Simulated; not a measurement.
The reference is SnO in the litharge type structure (space group P4/nmm, No. 129; a = 3.837 Å, c = 4.759 Å). Axes: x, y, z lie along a, b, c of the conventional cell.

All numbers come from DFT with PBE-D3(BJ), PAW potentials and a 420 eV plane-wave cutoff, spin-orbit coupling left out.

One change was made to it. Results:

```json
[
 {"quantity": "volume per atom", "base": "17.52 Å³", "after": "17.43 Å³"},
 {"quantity": "pressure", "base": "0.0 GPa", "after": "0.4 GPa"},
 {"quantity": "band gap", "base": "zero", "after": "zero"},
 {"quantity": "space group", "base": "P4/nmm (No. 129)", "after": "P4/nmm (No. 129)"}
]
```

What was done to the base?
A. biaxial strain −0.38 %, plane normal [001]
B. 5 GPa uniaxial tension along x
C. biaxial strain +1.21 %, plane normal [001]
D. uniaxial strain ε_xx = −0.65 %

A, biaxial strain −0.38 %, plane normal [001]. For comparison, the pressure in the other runs: biaxial strain +1.21 %, plane normal [001] gives -1.3 GPa; uniaxial strain ε_xx = −0.65 % gives 0.4 GPa.

The k-mesh is 12 × 12 × 10, Γ-centred. Under biaxial strain the cell relaxed along the plane normal; under uniaxial strain the other cell strains were held at zero. Relaxations keep the symmetry that start and load share; stability was not tested. A zero or small gap at this level can be the functional's error rather than a property of the material.
